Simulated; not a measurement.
Unnamed-code run on a (110) slab of K2S (cut from a parent of space group no. 225; 24 atoms in the cell): self-consistent single point.

Method of the run: LDA (PW92), PAW files made with PBE (plane waves; the unnamed code).

```
K2S
1.0
    7.35828     0.00000     0.00000
    0.00000    10.40617     0.00000
    0.00000     0.00000    19.86360
K S
16 8
Direct
  0.25000   0.77500   0.30206
  0.25000   0.02500   0.43402
  0.75000   0.02500   0.43402
  0.75000   0.77500   0.30206
  0.75000   0.52500   0.43402
  0.75000   0.27500   0.30206
  0.25000   0.27500   0.30206
  0.25000   0.52500   0.43402
  0.25000   0.27500   0.56598
  0.25000   0.52500   0.69794
  0.75000   0.52500   0.69794
  0.75000   0.27500   0.56598
  0.75000   0.02500   0.69794
  0.75000   0.77500   0.56598
  0.25000   0.77500   0.56598
  0.25000   0.02500   0.69794
  0.00000   0.77500   0.43402
  0.50000   0.52500   0.30206
  0.50000   0.02500   0.30206
  0.00000   0.27500   0.43402
  0.00000   0.27500   0.69794
  0.50000   0.02500   0.56598
  0.50000   0.52500   0.56598
  0.00000   0.77500   0.69794
```

Reference input (self-consistent single point, DFT, LDA (PW92), plane waves, PAW files made with PBE): basis.ecutwfc = 30.9 Ry; kpoints.mp_grid.grid = 4 3 1; hamiltonian.xc = lda; hamiltonian.pseudopotentials = {kind: paw} (the program's default PAW files); scf.occupations.method = cold; scf.occupations.width = 0.02 Ry. This run's input differs from it in these lines:

Unnamed-code input:
```diff
@@ -31,3 +31,3 @@
 basis:
-  ecutwfc: 30.9 Ry
+  ecutwfc: 15.4 Ry
 kpoints:
```

The program printed (abridged):

```
SCF iter   1: F=—  HF=-30919.980832 eV  |F-HF|=—  |Δ(HF+E_count)|=         —  Δρ=3.03e-2  dr2=4.41e1  ethr=3.10e-3  ⟨swp⟩=12.5  Hψ=3671  notcnv=0
all-band conjugate gradients solve this SCF's bands
preconditioner: auto → Resta (q_TF=auto, 1.932 Å⁻¹)
SCF iter   2: F=—  HF=-30905.086083 eV  |F-HF|=—  |Δ(HF+E_count)|=    1.49e1  S|Δr|=   1.69e-4  Δρ=1.26e-2  dr2=2.84e0  ethr=3.10e-3  ⟨swp⟩=3.3  Hψ=1508  notcnv=0  defer=98
   [... lines left out ...]
SCF iter   9: F=-30904.255991 eV  HF=-30904.255991 eV  |F-HF|=8.73e-10  |Δ(HF+E_count)|=   1.25e-7  S|Δr|=   1.22e-6  Δρ=2.20e-6  dr2=9.99e-8  ethr=5.21e-11  ⟨swp⟩=20.3  Hψ=4961  notcnv=0
Mixer restart at iter 9: flushing history
SCF iter  10: F=—  HF=-30904.256016 eV  |F-HF|=—  |Δ(HF+E_count)|=         —  Δρ=6.73e-7  dr2=1.19e-8  ethr=5.20e-11  ⟨swp⟩=2.0  Hψ=946  notcnv=0
SCF iter  11: F=-30904.256016 eV  HF=-30904.256016 eV  |F-HF|=4.77e-10  |Δ(HF+E_count)|=   1.23e-9  S|Δr|=  4.72e-11  Δρ=2.76e-7  dr2=2.27e-9  ethr=6.17e-12  ⟨swp⟩=3.0  Hψ=1492  notcnv=0
SCF 1 converged in 11 iterations: F = -30904.256016 eV  dr2 = 2.27e-9
Stability not checked (fill_not_monotonic)
Free energy (F): -30904.256016 eV
F+E_penalty+E_count: -30904.256016 eV  (lagrangian_ev)
Internal energy: -30904.256016 eV  (E = F + TS)
E sigma→0 (E₀):  -30904.256016 eV
Fermi energy:    0.652553 eV
Smearing:        width narrowed from 0.2721 eV (input) to 0.2100 eV after iteration 9, whose occupations did not sum to the number of electrons (Fermi level in …
--- Forces (eV/Å), atoms counted from 1 ---
  atom   1  K      0.39793299     0.00000000     0.04581895
   [... lines left out ...]
  atom  24  S      0.00000000     0.00000000    -0.47972212
--- Stress (GPa, compression-positive) ---
       -0.893261       0.000000       0.000000
        0.000000      -1.553864       0.000000
        0.000000       0.000000      -0.816186
  P = ⅓ Tr σ = -1.0878 GPa (-10.878 kbar)
  The stress holds the Pulay correction. Without it, at fixed plane waves, as pw.x and ABINIT print it: P = -8.5594 GPa
```

The run converged in 11 iterations. Against the reference run the free energy rises by 637 meV/atom, the largest force goes from 0.469 to 0.480 eV/Å and the gap on the mesh goes from 1.672 to 1.689 eV.

The starting cell comes from a database of computed structures (which also holds hypothetical and non-ambient phases and stackings), without a prior relaxation at this level. The slab is cut from that crystal, and its faces are unrelaxed. Its lattice was rescaled in the plane by a random factor within 2.5 % of one. Spin polarisation is off, though cut faces can carry moments; a gap of a slab can lie between surface states. The cutoff lies below the one recommended for these files.
